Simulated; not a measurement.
**A computed series for ZrO2: point defects**

The reference is a 12-atom supercell of ZrO2 in the fluorite structure (space group Fm-3m, No. 225; a = 5.064 Å) at its relaxed geometry.

One neutral defect a cell, atoms relaxed at fixed cell.

All numbers come from PBEsol, no spin-orbit coupling.

```json
[
 {"case": "perfect supercell", "energy gained by relaxation": "–", "largest displacement of a host atom from its site in the perfect cell": "–", "pressure": "0.0 GPa"},
 {"case": "C on a O site, symmetric start", "energy gained by relaxation": "0.11 eV", "largest displacement of a host atom from its site in the perfect cell": "0.04 Å", "pressure": "6.7 GPa"},
 {"case": "Sr on a Zr site, symmetric start", "energy gained by relaxation": "1.22 eV", "largest displacement of a host atom from its site in the perfect cell": "0.12 Å", "pressure": "18.4 GPa"},
 {"case": "Zr on a O site (antisite), symmetric start", "energy gained by relaxation": "3.98 eV", "largest displacement of a host atom from its site in the perfect cell": "0.20 Å", "pressure": "30.7 GPa"},
 {"case": "O interstitial (started 1.98 Å from the nearest host atom)", "energy gained by relaxation": "–", "largest displacement of a host atom from its site in the perfect cell": "1.30 Å", "pressure": "19.5 GPa"},
 {"case": "Zr vacancy, symmetric start", "energy gained by relaxation": "0.33 eV", "largest displacement of a host atom from its site in the perfect cell": "0.08 Å", "pressure": "1.5 GPa"}
]
```

ZrO2 itself is non-magnetic; other spin states of the defect cells were not ruled out. In so small a cell the defect repeats every few ångströms: this is an ordered compound, not a dilute defect. The mesh was chosen for an insulator and is coarse for the gapless case. Defects with a symmetric start kept the site's symmetry and may sit on a saddle; the others started slightly shaken. Seeded moments were not kept for Sr on a Zr site and Zr on a O site (antisite). This is not the structure that ZrO2 has at room temperature and ambient pressure: at low temperature the cubic lattice is unstable against shifts of its oxygen atoms. The shaken interstitial cell was free to follow that instability, the symmetric ones were not, so its displacement need not come from the defect alone.
